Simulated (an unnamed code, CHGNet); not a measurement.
**Segregation of Al: Si (diamond structure), Σ3 (112) [1-10] symmetric tilt**

One Al atom replaces one Si atom in a bicrystal of 36 atoms (one solute to 37 Å² of one boundary, a high coverage); atoms relaxed, cell held. The cell is only one period (3.87 Å) deep along the tilt axis, so boundary atoms can't pair up along it, and reconstructions that double this period are left out. Energies count from the site farthest from both boundaries, which lies only 4.7 Å away; negative means that the solute is drawn to the site. The cell is neutral, and spin is allowed where the electrons are odd. 

Levels: PBE (unnamed code, plane waves, PAW) and the machine-learned potential CHGNet 0.3.0. Spin-orbit coupling is left out.

```json
[
 {"distance (Å)": "0.00", "PBE (eV)": "-0.64", "CHGNet (eV)": "-0.25"},
 {"distance (Å)": "0.00", "PBE (eV)": "-0.38", "CHGNet (eV)": "-0.20"},
 {"distance (Å)": "1.20", "PBE (eV)": "-0.03", "CHGNet (eV)": "-0.04"},
 {"distance (Å)": "2.18", "PBE (eV)": "-0.14", "CHGNet (eV)": "0.15"},
 {"distance (Å)": "4.67", "PBE (eV)": "0.00", "CHGNet (eV)": "0.00"}
]
```
